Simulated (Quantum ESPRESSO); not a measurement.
Input and output of a self-consistent single point for NaI (Fm-3m, 2 atoms in the cell) (Quantum ESPRESSO).

Level of theory: PBE0, PseudoDojo standard norm-conserving (PBE) pseudopotentials (plane waves; Quantum ESPRESSO).

```xyz
2
Lattice="0.0000 3.1662 3.1662 3.1662 0.0000 3.1662 3.1662 3.1662 0.0000" Properties=species:S:1:pos:R:3 pbc="T T T"
Na     0.0069     0.0111     0.0180
I      3.1731     3.1773     3.1842
```

Reference input (self-consistent single point, DFT, PBE, plane waves, GBRV 1.5 ultrasoft (PBE) pseudopotentials): ecutwfc = 40 Ry; ecutrho = 200 Ry; occupations = fixed; potentials = {Na: na_pbe_v1.5.uspp.F.UPF, I: i_pbe_v1.uspp.F.UPF}; K_POINTS = automatic 6 6 6 0 0 0; nbnd = 12; conv_thr = 1e-08 Ry; mixing_beta = 0.4. This run's input differs from it in these lines:

```diff
@@ -6,3 +6,2 @@
     tprnfor = .true.
-    tstress = .true.
 /
@@ -12,6 +11,9 @@
     ntyp = 2
-    ecutwfc = 40
-    ecutrho = 200
+    ecutwfc = 90
     occupations = 'fixed'
     nbnd = 12
+    input_dft = 'pbe0'
+    nqx1 = 3
+    nqx2 = 3
+    nqx3 = 3
 /
@@ -22,9 +24,9 @@
 ATOMIC_SPECIES
-Na    22.9898  na_pbe_v1.5.uspp.F.UPF
-I    126.9045  i_pbe_v1.uspp.F.UPF
+Na    22.9898  Na.upf
+I    126.9045  I.upf
 ATOMIC_POSITIONS {crystal}
-Na    0.00000000    0.00000000    0.00000000
-I     0.50000000    0.50000000    0.50000000
+Na    0.00350981    0.00217274    0.00000000
+I     0.50350981    0.50217274    0.50000000
 K_POINTS {automatic}
-6 6 6  0 0 0
+3 3 3  0 0 0
 CELL_PARAMETERS {angstrom}
```

Output, abridged:

```
     Self-consistent Calculation

     iteration #  1     ecut=    90.00 Ry     beta= 0.40

     Threshold (ethr) on eigenvalues was too large:
     Diagonalizing with lowered threshold

     total energy              =    -117.48478775 Ry
     estimated scf accuracy    <       0.01904619 Ry

     iteration #  2     ecut=    90.00 Ry     beta= 0.40

     total energy              =    -117.48596501 Ry
     estimated scf accuracy    <       0.00291364 Ry

     iteration #  3     ecut=    90.00 Ry     beta= 0.40

     total energy              =    -117.48642662 Ry
     estimated scf accuracy    <       0.00030255 Ry

   [... 2 blocks of this kind left out ...]

     iteration #  6     ecut=    90.00 Ry     beta= 0.40

     total energy              =    -117.48646418 Ry
     estimated scf accuracy    <       0.00000003 Ry

     iteration #  7     ecut=    90.00 Ry     beta= 0.40

        [... the levels of the semilocal start and earlier exchange cycles left out ...]
     End of self-consistent calculation

     highest occupied, lowest unoccupied level (ev):     1.4185    6.9337

!    total energy              =    -116.75978871 Ry
     estimated scf accuracy    <          1.1E-09 Ry

     convergence has been achieved in   1 iterations

     Using ACE for calculation of exact exchange
     ACE projected onto    12 (nbndproj) and applied to    12 (nbnd) bands

!!   total energy              =    -116.75978871 Ry
     Harris-Foulkes estimate   =    -116.75978872 Ry
     est. exchange err (dexx)  =          5.6E-10 Ry
     - averaged Fock potential =       8.69126559 Ry
     + Fock energy (ACE)       =      -4.34563395 Ry

     EXX self-consistency reached

     Forces acting on atoms (cartesian axes, Ry/au):

     atom    1 type  1   force =    -0.00006223   -0.00009994   -0.00016873
     atom    2 type  2   force =     0.00006223    0.00009994    0.00016873

     Total force =     0.000291     Total SCF correction =     0.000000

   JOB DONE.
```

The run converged in 20 iterations. Against the reference run the largest force goes from 0.000 to 0.005 eV/Å and the gap on the mesh goes from 3.825 to 5.515 eV. The force is a numerical residue, not a physical one: both atoms are shifted by the same vector, which leaves the crystal unchanged, and in rock salt the forces vanish by symmetry.

The starting cell comes from a database of computed structures (which also holds hypothetical and non-ambient phases and stackings), without a prior relaxation at this level. Its lattice was rescaled by a random factor within 2.5 % of one. Spin-orbit coupling is off.

Cost on one core of a shared machine: roughly 20 min.
